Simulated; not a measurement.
Ag, response to strain

The parent structure is Ag in the fcc (Cu type) structure (space group Fm-3m, No. 225; a = 4.148 Å; relaxed with 0.1 eV smearing). Axes: x, y, z lie along the cube axes.

Strains are applied to the cell and any free atomic positions relax; under biaxial strain the out-of-plane vector relaxes too.

Method: plane-wave PAW DFT at the PBE level (unnamed code 420 eV), scalar-relativistic without spin-orbit coupling.

Notes on the quantities. energy relative to the base: free energy F; pressure: mean of the normal stresses, compression positive.

| change | energy relative to the base | volume per atom | pressure |
|---|---|---|---|
| base | 0 meV/atom | 17.85 Å³ | 0.0 GPa |
| biaxial strain +2.01 %, plane normal [001], relaxed out of plane | +2.7 meV/atom | 18.01 Å³ | -0.8 GPa |
| biaxial strain +3.69 %, plane normal [110], relaxed out of plane | +20 meV/atom | 18.65 Å³ | -3.1 GPa |
| isotropic strain +1.24 % | +6.6 meV/atom | 18.52 Å³ | -3.0 GPa |
| uniaxial strain ε_xx = +0.99 % | +0.6 meV/atom | 18.02 Å³ | -0.9 GPa |
| uniaxial strain ε_yy = −0.86 % | +0.5 meV/atom | 17.69 Å³ | 0.8 GPa |

A biaxial case was relaxed in a doubled cell and then solved in the primitive one. No phonon test of stability was made.
